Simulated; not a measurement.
Start from VN in the rock salt structure (space group Fm-3m, No. 225; ferromagnetic; relaxed with 0.1 eV smearing).

```
CELL_PARAMETERS angstrom
      0.00000     2.05968     2.05968
      2.05968     0.00000     2.05968
      2.05968     2.05968     0.00000
ATOMIC_POSITIONS crystal
  N  0.00000 0.00000 0.00000
  V  0.50000 0.50000 0.50000
```

Cartesian axes are those of the cell as printed.

Computed with r2SCAN/PAW, scalar-relativistic without spin-orbit coupling, earlier PAW set.

For the base:

| Quantity | Value |
|---|---|
| Shortest interatomic distance | 2.060 Å |

One thing is altered: biaxial strain +3.17 %, plane normal [111], relaxed out of plane (Cartesian); in-plane vectors clamped, the third vector and the atoms free.

Question: Estimate the effect on the ratio −ε⊥/ε∥.

Answer: The ratio −ε⊥/ε∥ amounts to 0.83.

Question: What does the calculation give for the shortest interatomic distance after the change?

Answer: The shortest interatomic distance grows by 0.026 Å to 2.086 Å.

Question: Predict the new energy relative to the base.

Answer: The energy rises by 16 meV/atom.

Other magnetic orders, which the real material may have, were not ruled out. No phonon test of stability was made. Starting moments died away, wholly or in part, for the base; another magnetic solution may exist.
